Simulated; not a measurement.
Start of a relaxation of MgI2 on Bi2Se3 (MgI2 octahedral (1T); layers strained to one cell):

```xyz
8
Lattice="4.1256 0.0000 0.0000 -2.0628 3.5728 0.0000 0.0000 0.0000 31.9000" Properties=species:S:1:pos:R:3 pbc="T T T"
Se     0.0000     2.3819     9.0000
Bi     2.0628     1.1909    10.7000
Se     0.0000     0.0000    12.7000
Bi     0.0000     2.3819    14.7000
Se     2.0628     1.1909    16.4000
I      0.0000     2.3819    19.5000
Mg     2.0628     1.1909    21.2000
I      0.0000     0.0000    22.9000
```

All values below come from PBE+D3(BJ) (plane waves to 420 eV, PAW). No spin–orbit coupling. Its k-point mesh 9×9×1, Fermi–Dirac width 0.01 eV. A dipole correction is on.

Held fixed: the whole cell; free forces relaxed under 0.012 eV/Å.

Problem. What does it relax into, and how much energy is released?

Solution. The energy falls by 0.125 eV, and the end has space group P3m1, which the start had and the run cannot lower; the largest move of an atom within the cell is 0.235 Å (Se1).

```xyz
8
Lattice="4.1256 0.0000 0.0000 -2.0628 3.5728 0.0000 0.0000 0.0000 31.9000" Properties=species:S:1:pos:R:3 pbc="T T T"
Se     0.0000     2.3819     9.2353
Bi     2.0628     1.1909    10.8151
Se     0.0000     0.0000    12.7518
Bi     0.0000     2.3819    14.6864
Se     2.0628     1.1909    16.2638
I      0.0000     2.3819    19.4360
Mg     2.0628     1.1909    21.1149
I      0.0000     0.0000    22.7968
```
